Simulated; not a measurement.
System: HoPd3 (Pm-3m, No. 221). Method: r²SCAN (plane waves, PAW).

Numerical settings: plane-wave cutoff 560 eV, 14×14×14 k mesh, Fermi–Dirac smearing 0.05 eV, spin-polarised with parallel moments, scalar-relativistic PAW data made under PBE.

Cell (relaxed at this level):

```yaml
crystal:
  lattice:
    - [4.08343, 0.00000, 0.00000]
    - [0.00000, 4.08343, 0.00000]
    - [0.00000, 0.00000, 4.08343]
  atoms:
    - { symbol: Ho, position: [0.00000, 0.00000, 0.00000] }
    - { symbol: Pd, position: [0.00000, 0.50000, 0.50000] }
    - { symbol: Pd, position: [0.50000, 0.00000, 0.50000] }
    - { symbol: Pd, position: [0.50000, 0.50000, 0.00000] }
```

### Question
Give the computed bulk modulus B0.

### Answer

- bulk modulus B0: 141 GPa

Note: the magnetic order was assumed, not searched for or taken from measurement; the bulk modulus is −V dP/dV from two relaxed cells at ±2 % in volume; the 4f shell is treated without U or exact exchange, so its levels and filling can be wrong.

The run started spin-polarised and ended ferromagnetic, with 3.99 μB on Ho and almost no moment on Pd.

Spin–orbit coupling is not included.

Computed values are for the static lattice.
